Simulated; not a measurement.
Start from PbO2 in the rutile structure (space group P4_2/mnm, No. 136; a = 5.082 Å, c = 3.444 Å).

(Cell as relaxed with PBE.)

Levels (PAW): PBE (420 eV, no SOC); PBEsol (420 eV, without spin-orbit coupling).

Each level relaxes its own structure.

```json
[
 {"base": "volume per atom", "PBE": "14.82 Å³", "PBEsol": "14.20 Å³"},
 {"base": "lattice parameter a", "PBE": "5.082 Å", "PBEsol": "4.998 Å"},
 {"base": "band gap", "PBE": "zero", "PBEsol": "zero"}
]
```

It is then changed as follows: a hydrostatic pressure of 3 GPa.

```json
[
 {"quantity": "c/a ratio", "PBE": "0.685", "PBEsol": "0.689"},
 {"quantity": "volume per atom", "PBE": "14.44 Å³", "PBEsol": "13.89 Å³"}
]
```

PBE's c/a ratio lies 0.004 below PBEsol's; PBE's volume per atom lies 0.55 Å³ above PBEsol's (4.0 %). Neither level is exact; PBEsol is the comparison here, not a measurement.

With Pb present, leaving out spin-orbit coupling can change the band edges. Load acts through the strain it causes; cell and atoms are relaxed under it. Whether these cells are dynamically stable was not tested. All final runs are without spin polarisation. Gaps under 0.05 eV, about the width of the smearing, are given as zero. The zero or small gap of PbO2 can change with the level of theory.
